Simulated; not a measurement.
A periodic model of amorphous Ta18O40: The frame is taken from the quench, at a set temperature of 300 K (mean kinetic temperature of the stretch 325 K), run with the CHGNet potential and a short-range wall. O atoms were pushed apart under 1.9 Å during the dynamics, to hinder bonds among them. The volume is set by the preparation, not predicted. It is a model cell: composition and starting density were chosen by hand, and all elements were melted together. Formal charges leave 10 electrons over. Levels lie close to the Fermi energy in this frame, and no moments were tried. The stretch lasted under a few ps.

```yaml
crystal:
  lattice:
    - [9.55932, 0.00000, 0.00000]
    - [0.00000, 9.55932, 0.00000]
    - [0.00000, 0.00000, 9.55932]
  atoms:
    - { symbol: Ta, position: [0.52921, 0.18601, 0.39385] }
    - { symbol: Ta, position: [0.93498, 0.75282, 0.94368] }
    - { symbol: Ta, position: [0.60054, 0.90801, 0.77585] }
    - { symbol: Ta, position: [0.07968, 0.37207, 0.52400] }
    - { symbol: Ta, position: [0.55940, 0.14463, 0.04016] }
    - { symbol: Ta, position: [0.30051, 0.72533, 0.89636] }
    - { symbol: Ta, position: [0.47419, 0.51434, 0.51763] }
    - { symbol: Ta, position: [0.93278, 0.48032, 0.74896] }
    - { symbol: Ta, position: [0.81381, 0.71476, 0.53597] }
    - { symbol: Ta, position: [0.72266, 0.60547, 0.23591] }
    - { symbol: Ta, position: [0.90714, 0.26058, 0.19878] }
    - { symbol: Ta, position: [0.24952, 0.33799, 0.90625] }
    - { symbol: Ta, position: [0.57243, 0.52729, 0.90449] }
    - { symbol: Ta, position: [0.25634, 0.07796, 0.66163] }
    - { symbol: Ta, position: [0.16101, 0.01559, 0.04635] }
    - { symbol: Ta, position: [0.21387, 0.69886, 0.50405] }
    - { symbol: Ta, position: [0.88050, 0.11466, 0.59770] }
    - { symbol: Ta, position: [0.06206, 0.93626, 0.36397] }
    - { symbol: O, position: [0.57238, 0.57500, 0.10793] }
    - { symbol: O, position: [0.18720, 0.02865, 0.25509] }
    - { symbol: O, position: [0.43989, 0.99539, 0.71159] }
    - { symbol: O, position: [0.37569, 0.14189, 0.49704] }
    - { symbol: O, position: [0.05117, 0.36313, 0.32676] }
    - { symbol: O, position: [0.10443, 0.74599, 0.33946] }
    - { symbol: O, position: [0.89281, 0.70163, 0.74002] }
    - { symbol: O, position: [0.73707, 0.19042, 0.11895] }
    - { symbol: O, position: [0.60524, 0.96192, 0.96821] }
    - { symbol: O, position: [0.96104, 0.55759, 0.52588] }
    - { symbol: O, position: [0.70020, 0.14709, 0.48830] }
    - { symbol: O, position: [0.49519, 0.72795, 0.85746] }
    - { symbol: O, position: [0.76843, 0.48233, 0.87018] }
    - { symbol: O, position: [0.51681, 0.48338, 0.70369] }
    - { symbol: O, position: [0.40596, 0.68488, 0.43751] }
    - { symbol: O, position: [0.92725, 0.10375, 0.33060] }
    - { symbol: O, position: [0.30094, 0.26989, 0.72027] }
    - { symbol: O, position: [0.98210, 0.91978, 0.02236] }
    - { symbol: O, position: [0.30566, 0.87894, 0.02503] }
    - { symbol: O, position: [0.54192, 0.32783, 0.96441] }
    - { symbol: O, position: [0.80004, 0.70984, 0.08018] }
    - { symbol: O, position: [0.50189, 0.09715, 0.22192] }
    - { symbol: O, position: [0.25076, 0.49184, 0.50198] }
    - { symbol: O, position: [0.91761, 0.91321, 0.53865] }
    - { symbol: O, position: [0.03734, 0.21351, 0.06921] }
    - { symbol: O, position: [0.64846, 0.77599, 0.60926] }
    - { symbol: O, position: [0.06470, 0.37796, 0.85396] }
    - { symbol: O, position: [0.22930, 0.72220, 0.71246] }
    - { symbol: O, position: [0.78317, 0.42115, 0.22292] }
    - { symbol: O, position: [0.16289, 0.02119, 0.83947] }
    - { symbol: O, position: [0.34558, 0.51407, 0.93190] }
    - { symbol: O, position: [0.66789, 0.57818, 0.44865] }
    - { symbol: O, position: [0.19968, 0.92016, 0.52525] }
    - { symbol: O, position: [0.33834, 0.16976, 0.01283] }
    - { symbol: O, position: [0.07781, 0.16521, 0.56830] }
    - { symbol: O, position: [0.49250, 0.37627, 0.37574] }
    - { symbol: O, position: [0.82120, 0.75296, 0.33696] }
    - { symbol: O, position: [0.11158, 0.67368, 0.98352] }
    - { symbol: O, position: [0.75798, 0.03289, 0.74659] }
    - { symbol: O, position: [0.87279, 0.31615, 0.60743] }
```

The numbers are results of PBE, scalar-relativistic without spin-orbit coupling (plane waves to 420 eV, PAW), not measurements. Sampling: the zone centre alone; Fermi-Dirac width 0.02 eV; no spin polarisation. One k-point is coarse where levels lie close to the Fermi energy, as here: forces can move by some tenths of an eV/Å on a denser mesh.

Question: What static pressure (without the ions' kinetic part) does the frame have on this sampling and cutoff?

Answer: 0.95 GPa

Question: Give the DFT forces beside those of the CHGNet potential, and the mean absolute difference of the components.

Answer: 
```csv
atom,Fx,Fy,Fz,Fx CHGNet,Fy CHGNet,Fz CHGNet
Ta1,0.76,-0.93,1.17,0.79,-0.66,1.03
Ta2,-1.27,-1.84,0.17,-0.24,-1.88,-1.19
Ta3,1.47,-0.30,-0.81,0.59,-0.06,-1.02
Ta4,0.22,1.25,-0.66,-0.90,0.81,-0.43
Ta5,-0.33,0.38,-0.26,-0.03,0.19,-0.62
Ta6,-2.58,-1.39,0.95,-2.11,-0.34,0.26
Ta7,0.28,1.66,-0.67,0.12,0.92,0.02
Ta8,-0.85,2.08,-2.37,-0.23,0.49,-1.33
Ta9,1.66,-0.41,-0.70,1.20,-0.20,-0.15
Ta10,-0.94,-0.89,-0.23,-0.60,-0.31,-0.03
Ta11,1.67,-1.18,2.73,0.56,-0.35,2.05
Ta12,2.36,-1.97,0.03,1.17,-0.90,-0.08
Ta13,0.74,-2.04,0.73,0.77,-1.16,0.27
Ta14,-0.32,-0.87,0.31,0.04,-0.32,0.41
Ta15,0.19,1.75,-0.14,0.47,1.31,-0.55
Ta16,0.54,0.11,1.31,0.08,0.21,0.48
Ta17,-3.37,-1.35,-1.19,-1.74,-1.06,-0.36
Ta18,-1.84,1.56,0.98,-1.77,0.06,1.59
O19,-0.19,0.64,-0.19,-0.51,0.29,-0.03
O20,1.26,1.04,-0.95,1.29,0.79,-1.26
O21,-0.17,-0.91,0.40,-0.09,-0.21,0.38
O22,0.05,-0.13,-0.23,-0.07,-0.15,-0.30
O23,-1.41,-0.33,-0.15,-0.50,-0.22,-0.06
O24,0.35,-1.51,-0.04,0.18,-0.77,-0.38
O25,0.67,-0.35,1.17,0.37,0.24,0.75
O26,-0.46,-0.84,-0.76,-0.09,-0.69,-0.43
O27,-0.26,0.80,0.14,-0.15,0.28,0.24
O28,-0.24,0.07,0.86,0.23,0.08,0.37
O29,-1.00,-0.01,-0.21,-0.67,-0.15,-0.28
O30,1.82,0.46,-0.58,1.41,-0.05,-0.31
O31,-1.23,0.09,0.14,-1.00,0.26,0.25
O32,0.36,0.20,0.44,0.15,0.06,0.15
O33,-0.48,1.23,0.20,-0.18,0.61,0.02
O34,-0.16,-0.07,-0.14,-0.14,-0.16,0.11
O35,-0.97,1.05,1.68,-0.19,0.07,1.05
O36,0.47,1.61,0.39,0.21,1.72,0.84
O37,-0.02,-0.53,0.06,0.27,-0.21,0.24
O38,0.58,0.32,-0.74,-0.22,0.35,-0.65
O39,0.96,-0.19,-1.03,0.50,-0.09,-0.65
O40,-0.32,-0.36,0.51,-0.44,-0.57,0.50
O41,0.90,-1.45,0.30,0.20,-0.70,0.42
O42,-0.13,-0.32,-0.28,0.08,-0.11,-0.26
O43,1.25,-0.82,-1.11,1.19,-0.80,-1.02
O44,-1.53,2.00,2.29,-1.29,1.45,1.57
O45,0.58,-0.11,0.29,0.15,-0.10,0.41
O46,-0.02,-0.27,-0.20,0.20,-0.30,-0.09
O47,0.77,1.35,0.24,0.63,0.62,0.29
O48,0.58,1.21,-1.51,0.21,0.57,-1.11
O49,-0.85,0.82,-0.28,-0.24,0.22,-0.07
O50,-0.65,-0.69,-0.46,-0.16,-0.82,-0.41
O51,0.03,-0.42,-0.47,0.01,0.17,0.10
O52,-1.40,0.49,-0.27,-0.97,0.18,-0.20
O53,1.35,-0.57,0.41,0.78,-0.26,0.18
O54,0.27,-0.67,-0.45,0.06,0.19,-0.71
O55,0.40,0.92,0.03,0.33,0.73,0.10
O56,-0.12,-0.09,-1.03,-0.07,-0.21,-0.22
O57,0.37,0.08,-0.53,0.11,0.05,-0.35
O58,0.20,0.63,0.70,0.29,0.92,0.45
```
(forces in eV/Å)
Mean absolute difference 0.380 eV/Å against an r.m.s. DFT component of 0.98 eV/Å.
